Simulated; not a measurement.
SnTe: biaxial strain +0.92 %, plane normal [111], relaxed out of plane

Take SnTe in the rock salt structure (space group Fm-3m, No. 225; a = 6.3712 Å) as the base. Axes: x, y, z lie along the cube axes.

One thing is altered: biaxial strain +0.92 %, plane normal [111], relaxed out of plane (Cartesian); in-plane vectors clamped, the third vector free. The atoms stay on inversion centres, where symmetry makes the forces zero, so a polar shift of Sn against Te could not set in.

Calculations: r2SCAN (PAW; 500 eV plane waves; no spin-orbit coupling), earlier PAW set. k-mesh 13×13×13 (Γ-centred); smearing 0.05 eV (Fermi–Dirac).

```tsv
quantity	base	changed	shift
volume per atom	32.33 Å³	32.64 Å³	+0.31 Å³
space group	Fm-3m (No. 225)	R-3m (No. 166)	–
shortest interatomic distance	3.186 Å	3.196 Å	+0.010 Å
energy relative to the base (free energy F)	0 meV/atom	+1.2 meV/atom	+1.2 meV/atom
pressure (mean of the normal stresses, compression positive)	0.0 GPa	-0.4 GPa	-0.4 GPa
band gap	0.13 eV	zero	–
out-of-plane strain (rough)	–	-0.86 %	–
mean in-plane stress (compression positive) (rough)	–	-0.6 GPa	–
```

Cost of the whole job for the changed cell (relaxation, final SCF and bands): around 4 core-minutes (rough).

Without a gap, meshes like the base's 13×13×13 leave anisotropic stresses uncertain by several tenths of a GPa, and small strain energies with them. Spin-orbit coupling, missing from the scalar runs, can matter with Te. Whether these cells are dynamically stable was not tested. The final runs are not spin-polarised. Gaps under 0.05 eV, about the width of the smearing, are given as zero. A zero or small gap of SnTe can be the functional's error rather than a property of the material.
